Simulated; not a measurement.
Consider CdS in the zinc blende structure (space group F-43m, No. 216; a = 5.9271 Å). Axes: x, y, z lie along the cube axes.

Method: PBE (plane waves to 420 eV, PAW, no spin-orbit coupling), earlier PAW set.

For the base:

* **Valence-band top at Γ**: 0.00, 0.00, 0.00 eV

Perturbation: a free-standing slab of 4 layers (8 atoms, 2 a layer) is cut normal to [110], with 15 Å of vacuum and the in-plane cell held at bulk.

Task: Estimate the effect on the valence-band top at Γ and excess energy per area of both faces.

Result: The valence-band top at Γ (three highest levels, from the VBM) becomes 0.00, -0.22, -0.28 eV (base: 0.00, 0.00, 0.00 eV); the excess energy per area of both faces (slab less bulk energy over the cell's area: twice a surface energy) amounts to 0.69 J/m².

Slab and bulk use different k-meshes, which limits the precision of the excess energy. The levels and masses belong to the bands next to the band gap. No phonon test of stability was made.

The program is a first-principles code.
